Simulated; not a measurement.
Consider this model of molten silicon oxynitride (Si45O18N48). The frame is taken from the liquid, at a set temperature of 3300 K (mean kinetic temperature of the stretch 3219 K), run with the CHGNet potential and a short-range wall. O and N atoms were pushed apart under 1.9 Å during the dynamics, to hinder bonds among them. The volume is set by the preparation, not predicted. It is a model cell: composition and starting density were chosen by hand, and all elements were melted together. Levels lie close to the Fermi energy in this frame, and no moments were tried. The stretch lasted under a few ps.

```yaml
crystal:
  lattice:
    - [11.23545, 0.00000, 0.00000]
    - [0.00000, 11.23545, 0.00000]
    - [0.00000, 0.00000, 11.23545]
  atoms:
    - { symbol: Si, position: [0.61229, 0.06468, 0.32829] }
    - { symbol: Si, position: [0.30743, 0.63820, 0.18708] }
    - { symbol: Si, position: [0.71997, 0.58206, 0.46457] }
    - { symbol: Si, position: [0.90598, 0.16096, 0.16163] }
    - { symbol: Si, position: [0.16035, 0.72408, 0.98621] }
    - { symbol: Si, position: [0.93838, 0.60584, 0.88393] }
    - { symbol: Si, position: [0.52065, 0.46898, 0.27881] }
    - { symbol: Si, position: [0.61387, 0.13599, 0.13396] }
    - { symbol: Si, position: [0.19277, 0.66726, 0.66160] }
    - { symbol: Si, position: [0.10676, 0.17889, 0.68231] }
    - { symbol: Si, position: [0.51771, 0.66099, 0.14376] }
    - { symbol: Si, position: [0.60522, 0.04963, 0.93635] }
    - { symbol: Si, position: [0.16540, 0.38191, 0.54252] }
    - { symbol: Si, position: [0.31783, 0.06764, 0.47010] }
    - { symbol: Si, position: [0.98158, 0.54721, 0.50707] }
    - { symbol: Si, position: [0.84296, 0.84650, 0.94796] }
    - { symbol: Si, position: [0.51683, 0.41092, 0.04831] }
    - { symbol: Si, position: [0.68954, 0.88082, 0.15968] }
    - { symbol: Si, position: [0.57576, 0.82528, 0.40965] }
    - { symbol: Si, position: [0.46790, 0.34395, 0.86320] }
    - { symbol: Si, position: [0.96876, 0.52158, 0.19241] }
    - { symbol: Si, position: [0.30773, 0.84344, 0.59538] }
    - { symbol: Si, position: [0.77143, 0.39654, 0.15365] }
    - { symbol: Si, position: [0.11543, 0.49959, 0.05048] }
    - { symbol: Si, position: [0.27847, 0.03050, 0.79525] }
    - { symbol: Si, position: [0.26242, 0.96581, 0.31224] }
    - { symbol: Si, position: [0.77912, 0.67643, 0.12113] }
    - { symbol: Si, position: [0.54440, 0.58534, 0.86770] }
    - { symbol: Si, position: [0.59815, 0.26693, 0.65389] }
    - { symbol: Si, position: [0.38524, 0.20095, 0.65856] }
    - { symbol: Si, position: [0.05315, 0.45095, 0.74006] }
    - { symbol: Si, position: [0.12038, 0.30011, 0.27401] }
    - { symbol: Si, position: [0.24542, 0.65037, 0.46840] }
    - { symbol: Si, position: [0.09720, 0.99154, 0.07830] }
    - { symbol: Si, position: [0.42863, 0.79403, 0.93184] }
    - { symbol: Si, position: [0.56454, 0.72981, 0.64449] }
    - { symbol: Si, position: [0.06652, 0.77299, 0.18413] }
    - { symbol: Si, position: [0.13986, 0.19453, 0.91779] }
    - { symbol: Si, position: [0.54868, 0.93022, 0.74626] }
    - { symbol: Si, position: [0.96737, 0.32170, 0.94186] }
    - { symbol: Si, position: [0.99466, 0.71310, 0.36588] }
    - { symbol: Si, position: [0.73042, 0.50316, 0.66695] }
    - { symbol: Si, position: [0.76666, 0.70644, 0.84307] }
    - { symbol: Si, position: [0.39853, 0.24771, 0.28528] }
    - { symbol: Si, position: [0.64103, 0.05980, 0.54302] }
    - { symbol: O, position: [0.64700, 0.92677, 0.63611] }
    - { symbol: O, position: [0.57388, 0.19393, 0.98713] }
    - { symbol: O, position: [0.27102, 0.81147, 0.91218] }
    - { symbol: O, position: [0.39857, 0.33848, 0.02080] }
    - { symbol: O, position: [0.44680, 0.06982, 0.73935] }
    - { symbol: O, position: [0.69596, 0.37216, 0.66953] }
    - { symbol: O, position: [0.98342, 0.06387, 0.08127] }
    - { symbol: O, position: [0.43866, 0.69299, 0.80613] }
    - { symbol: O, position: [0.95141, 0.69650, 0.50343] }
    - { symbol: O, position: [0.76383, 0.13969, 0.20322] }
    - { symbol: O, position: [0.39798, 0.74272, 0.21178] }
    - { symbol: O, position: [0.61814, 0.50979, 0.36867] }
    - { symbol: O, position: [0.16663, 0.77839, 0.57008] }
    - { symbol: O, position: [0.43756, 0.35243, 0.37421] }
    - { symbol: O, position: [0.00426, 0.22510, 0.25286] }
    - { symbol: O, position: [0.12159, 0.32665, 0.41267] }
    - { symbol: O, position: [0.24841, 0.28505, 0.20257] }
    - { symbol: O, position: [0.23575, 0.62076, 0.32741] }
    - { symbol: N, position: [0.76184, 0.17003, 0.68736] }
    - { symbol: N, position: [0.96416, 0.03012, 0.61021] }
    - { symbol: N, position: [0.62849, 0.99598, 0.08208] }
    - { symbol: N, position: [0.08931, 0.33238, 0.65819] }
    - { symbol: N, position: [0.49842, 0.20180, 0.19385] }
    - { symbol: N, position: [0.05180, 0.13507, 0.79743] }
    - { symbol: N, position: [0.09046, 0.66180, 0.87430] }
    - { symbol: N, position: [0.81063, 0.49058, 0.51485] }
    - { symbol: N, position: [0.04713, 0.64397, 0.12366] }
    - { symbol: N, position: [0.07211, 0.42522, 0.21182] }
    - { symbol: N, position: [0.44960, 0.86562, 0.63709] }
    - { symbol: N, position: [0.97765, 0.48917, 0.99936] }
    - { symbol: N, position: [0.35995, 0.67749, 0.55884] }
    - { symbol: N, position: [0.64678, 0.72033, 0.51838] }
    - { symbol: N, position: [0.46608, 0.31094, 0.71141] }
    - { symbol: N, position: [0.68685, 0.13747, 0.76712] }
    - { symbol: N, position: [0.95708, 0.58323, 0.33986] }
    - { symbol: N, position: [0.48820, 0.92551, 0.89558] }
    - { symbol: N, position: [0.86959, 0.27968, 0.07444] }
    - { symbol: N, position: [0.50264, 0.69161, 0.00355] }
    - { symbol: N, position: [0.64533, 0.69905, 0.19940] }
    - { symbol: N, position: [0.32744, 0.10425, 0.28905] }
    - { symbol: N, position: [0.18910, 0.90518, 0.20860] }
    - { symbol: N, position: [0.79884, 0.64676, 0.97040] }
    - { symbol: N, position: [0.72003, 0.09860, 0.43505] }
    - { symbol: N, position: [0.51644, 0.17172, 0.56475] }
    - { symbol: N, position: [0.91783, 0.77317, 0.85067] }
    - { symbol: N, position: [0.25354, 0.91228, 0.71471] }
    - { symbol: N, position: [0.60528, 0.57975, 0.69853] }
    - { symbol: N, position: [0.80222, 0.56448, 0.78207] }
    - { symbol: N, position: [0.22346, 0.06800, 0.96871] }
    - { symbol: N, position: [0.57318, 0.44769, 0.91416] }
    - { symbol: N, position: [0.64025, 0.79079, 0.79044] }
    - { symbol: N, position: [0.11575, 0.33674, 0.96632] }
    - { symbol: N, position: [0.68826, 0.88203, 0.30270] }
    - { symbol: N, position: [0.42372, 0.52072, 0.15878] }
    - { symbol: N, position: [0.83701, 0.86191, 0.09747] }
    - { symbol: N, position: [0.96253, 0.83135, 0.28816] }
    - { symbol: N, position: [0.22891, 0.59871, 0.02707] }
    - { symbol: N, position: [0.00959, 0.07786, 0.52836] }
    - { symbol: N, position: [0.52846, 0.97526, 0.43414] }
    - { symbol: N, position: [0.31152, 0.92164, 0.45826] }
    - { symbol: N, position: [0.82003, 0.54390, 0.16991] }
    - { symbol: N, position: [0.09158, 0.84095, 0.02541] }
    - { symbol: N, position: [0.26060, 0.19765, 0.53987] }
    - { symbol: N, position: [0.62277, 0.40604, 0.17183] }
    - { symbol: N, position: [0.14177, 0.56520, 0.54853] }
    - { symbol: N, position: [0.24636, 0.18531, 0.75148] }
```

Method: PBE, scalar-relativistic without spin-orbit coupling (plane waves to 420 eV, PAW). Sampling: the zone centre alone; Fermi-Dirac width 0.1 eV; no spin polarisation. One k-point is coarse where levels lie close to the Fermi energy, as here: forces can move by some tenths of an eV/Å on a denser mesh.

**Question.** What static pressure (without the ions' kinetic part) does the frame have on this sampling and cutoff?

**Answer.** 5.34 GPa

**Question.** Give the forces on the atoms.

**Answer.** 
| atom | Fx | Fy | Fz |
|---|---|---|---|
| Si1 | 2.27 | -3.14 | 2.90 |
| Si2 | -3.66 | -3.54 | -0.59 |
| Si3 | -5.68 | 3.88 | -3.42 |
| Si4 | -0.66 | 1.99 | 0.99 |
| Si5 | 2.98 | 1.45 | -4.25 |
| Si6 | 1.93 | -1.36 | 1.42 |
| Si7 | -0.61 | -4.01 | 0.37 |
| Si8 | 0.34 | 1.24 | 0.70 |
| Si9 | 0.39 | -1.45 | 4.88 |
| Si10 | 4.46 | 3.06 | -4.02 |
| Si11 | -1.64 | 1.33 | 0.39 |
| Si12 | -1.13 | -2.65 | -0.98 |
| Si13 | 2.19 | -0.21 | -3.27 |
| Si14 | 1.58 | 4.68 | -0.05 |
| Si15 | -2.60 | 1.08 | -0.93 |
| Si16 | 0.97 | 3.21 | 2.26 |
| Si17 | 0.59 | 0.72 | 6.00 |
| Si18 | 1.78 | 0.08 | -1.04 |
| Si19 | 2.60 | 2.27 | -0.46 |
| Si20 | -2.07 | -1.50 | -0.68 |
| Si21 | -0.51 | 3.35 | 1.92 |
| Si22 | 1.08 | -0.36 | 0.04 |
| Si23 | 2.13 | -0.04 | -0.68 |
| Si24 | 1.16 | -2.53 | 1.22 |
| Si25 | 0.48 | 0.64 | 2.23 |
| Si26 | 1.98 | 1.24 | 0.19 |
| Si27 | -0.45 | 0.87 | -1.82 |
| Si28 | -1.12 | 7.12 | -4.31 |
| Si29 | 2.38 | -0.89 | -0.32 |
| Si30 | -2.91 | -4.44 | -0.63 |
| Si31 | -2.01 | 0.79 | 1.36 |
| Si32 | 2.46 | 2.00 | -2.30 |
| Si33 | 0.54 | 0.05 | -1.58 |
| Si34 | 9.36 | -6.08 | -2.82 |
| Si35 | -4.75 | -0.21 | -4.83 |
| Si36 | -1.76 | -0.94 | 3.79 |
| Si37 | -0.14 | 6.69 | -1.47 |
| Si38 | 2.98 | -2.80 | -2.83 |
| Si39 | -2.51 | -1.27 | 0.21 |
| Si40 | -2.82 | 4.03 | 0.87 |
| Si41 | -1.73 | 4.66 | 3.49 |
| Si42 | 2.10 | 3.06 | -0.01 |
| Si43 | -4.53 | 0.82 | -6.81 |
| Si44 | -5.56 | -1.80 | -2.28 |
| Si45 | -4.70 | -3.47 | 2.45 |
| O46 | 2.32 | 5.41 | -1.37 |
| O47 | 1.77 | -2.09 | -0.65 |
| O48 | 3.39 | -1.72 | 2.87 |
| O49 | 0.13 | -0.63 | -3.46 |
| O50 | -2.02 | 0.81 | 1.17 |
| O51 | -1.63 | -4.89 | 0.25 |
| O52 | -3.83 | 2.39 | 0.97 |
| O53 | 0.65 | -2.01 | 0.67 |
| O54 | 0.24 | 1.09 | 3.03 |
| O55 | -0.22 | -0.07 | -0.62 |
| O56 | 2.38 | 0.63 | -0.46 |
| O57 | 1.79 | 2.29 | 3.02 |
| O58 | -1.06 | 0.20 | -2.32 |
| O59 | 1.09 | 2.75 | -1.47 |
| O60 | -2.63 | -4.58 | -0.24 |
| O61 | -0.08 | 1.07 | 2.93 |
| O62 | 1.50 | 0.08 | 2.33 |
| O63 | 1.13 | 0.00 | -1.94 |
| N64 | -2.49 | -2.71 | 2.45 |
| N65 | 2.04 | 2.14 | -5.03 |
| N66 | -0.60 | -0.31 | -1.01 |
| N67 | -0.65 | -1.56 | -0.36 |
| N68 | 2.10 | -0.15 | -0.17 |
| N69 | -4.76 | -1.80 | 7.33 |
| N70 | -2.99 | -2.47 | -3.86 |
| N71 | 2.29 | -1.37 | 3.49 |
| N72 | -1.49 | -2.11 | 0.83 |
| N73 | 2.01 | 1.09 | -3.39 |
| N74 | 4.50 | -2.75 | 1.24 |
| N75 | -3.47 | -0.42 | -2.71 |
| N76 | -1.13 | 0.14 | 0.30 |
| N77 | 0.70 | -0.35 | -4.39 |
| N78 | 0.18 | 4.31 | 4.27 |
| N79 | 0.78 | 3.53 | -2.73 |
| N80 | -0.24 | -7.12 | -0.96 |
| N81 | 1.23 | 3.14 | 0.10 |
| N82 | -1.23 | 3.16 | -1.58 |
| N83 | 1.79 | -2.79 | -0.34 |
| N84 | 2.46 | 0.69 | -1.28 |
| N85 | -0.72 | -2.84 | 5.12 |
| N86 | -3.17 | -0.72 | -2.19 |
| N87 | -1.90 | -0.06 | 5.44 |
| N88 | 2.19 | 1.89 | -2.82 |
| N89 | 2.88 | 0.33 | -0.58 |
| N90 | 0.13 | -0.02 | -2.81 |
| N91 | -1.51 | 1.62 | 0.25 |
| N92 | -3.31 | 1.15 | 0.68 |
| N93 | 3.56 | 1.00 | 0.40 |
| N94 | -2.39 | 0.62 | 0.24 |
| N95 | -0.24 | -1.26 | 0.13 |
| N96 | 1.80 | -1.94 | -0.73 |
| N97 | 2.48 | -1.47 | 0.08 |
| N98 | -2.02 | 1.37 | 3.10 |
| N99 | 2.47 | 0.99 | 2.30 |
| N100 | -2.95 | -2.01 | 1.39 |
| N101 | 1.96 | -0.49 | -1.26 |
| N102 | 5.14 | -1.48 | 3.40 |
| N103 | -2.38 | -2.52 | 4.93 |
| N104 | 0.19 | 0.05 | -0.02 |
| N105 | -2.59 | -0.20 | -2.20 |
| N106 | -0.11 | -4.53 | 0.97 |
| N107 | -4.34 | 4.98 | 4.76 |
| N108 | 2.11 | -1.74 | 0.04 |
| N109 | -2.55 | 0.03 | -2.55 |
| N110 | 0.38 | -2.45 | -1.93 |
| N111 | 3.79 | -0.92 | 1.67 |
(forces in eV/Å)
